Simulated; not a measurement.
Strongest site found for F on several surfaces, against ½ F2(g).

Host crystals: anatase TiO2, with a band gap; hexagonal WC, a metal or without a clear band gap (PBE, PBE, scalar-relativistic without spin-orbit coupling).

Computed with PBE (plane waves to 420 eV, PAW).

Counted are starts at which the adsorbate stayed whole and on top. Thin slabs; no dispersion, zero-point or thermal terms; negative values mean binding.

```json
[
 {"surface, area an adsorbate": "fcc Ag (111), 7 Å²", "bonded to": "3 Ag", "E_ads (eV)": "-1.66", "shortest bond to the host (Å)": "2.23"},
 {"surface, area an adsorbate": "bcc W (110), 7 Å²", "bonded to": "2 W", "E_ads (eV)": "-3.69", "shortest bond to the host (Å)": "2.12"},
 {"surface, area an adsorbate": "bcc Ta (110), 16 Å²", "bonded to": "3 Ta", "E_ads (eV)": "-4.54", "shortest bond to the host (Å)": "2.23"},
 {"surface, area an adsorbate": "hexagonal WC (0001) (W on top), 30 Å²", "bonded to": "3 W", "E_ads (eV)": "[?]", "shortest bond to the host (Å)": "2.23"},
 {"surface, area an adsorbate": "hcp Ru (0001), 13 Å²", "bonded to": "Ru", "E_ads (eV)": "[?]", "shortest bond to the host (Å)": "2.08"},
 {"surface, area an adsorbate": "bcc W (110), 29 Å²", "bonded to": "2 W", "E_ads (eV)": "[?]", "shortest bond to the host (Å)": "2.15"},
 {"surface, area an adsorbate": "bcc Mo (110), 7 Å²", "bonded to": "2 Mo", "E_ads (eV)": "-3.75", "shortest bond to the host (Å)": "2.09"},
 {"surface, area an adsorbate": "anatase TiO2 (101) (O on top), 40 Å²", "bonded to": "Ti", "E_ads (eV)": "[?]", "shortest bond to the host (Å)": "1.77"},
 {"surface, area an adsorbate": "anatase TiO2 (101) (O on top), 20 Å²", "bonded to": "Ti", "E_ads (eV)": "-0.77", "shortest bond to the host (Å)": "1.76"}
]
```

Problem. Fill in the missing entries.

Solution. 
- hexagonal WC (0001) (W on top), 30 Å², E_ads (eV): -3.79
- hcp Ru (0001), 13 Å², E_ads (eV): -2.82
- bcc W (110), 29 Å², E_ads (eV): -3.78
- anatase TiO2 (101) (O on top), 40 Å², E_ads (eV): -0.80
